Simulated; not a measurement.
For cubic perovskite CsCaF3, PBEsol+SOC (PAW) gives:

| Property | Value |
|---|---|
| lattice parameter a | 4.493 Å |
| bulk modulus | 53.2 GPa |
| band gap | 7.05 eV |

What does r²SCAN (plane waves, PAW) give for the same quantities?


- lattice constant a: 4.517 Å (rises by 0.5 %)
- bulk modulus: 54.9 GPa (increases by 3.2 %)
- band gap: 8.05 eV (grows by 1.00 eV)

For comparison: bulk modulus 50.9 GPa (measured, room temperature, no zero-point or thermal correction; as tabulated in Vaitheeswaran et al. (2016), arXiv:1609.00541).

Changes are worked out from the printed values.

Unless a cell is named, each level is at its own relaxed cell (PBEsol+SOC 18.15, r²SCAN 18.43 Å³/atom).

Levels without +SOC have no spin–orbit coupling; where heavier elements are present it shifts gaps, mostly down, and can invert bands. Density-functional gaps are differences of (generalised) Kohn–Sham levels.

Caveats: the relaxation could not lower the start's symmetry, so the cell can be a saddle point above a distorted one (PBEsol+SOC, r²SCAN). The program's density-functional and Hartree–Fock values are scalar-relativistic unless marked +SOC, with PAW data made under PBE.

The program is a quantum-chemistry and plane-wave code.
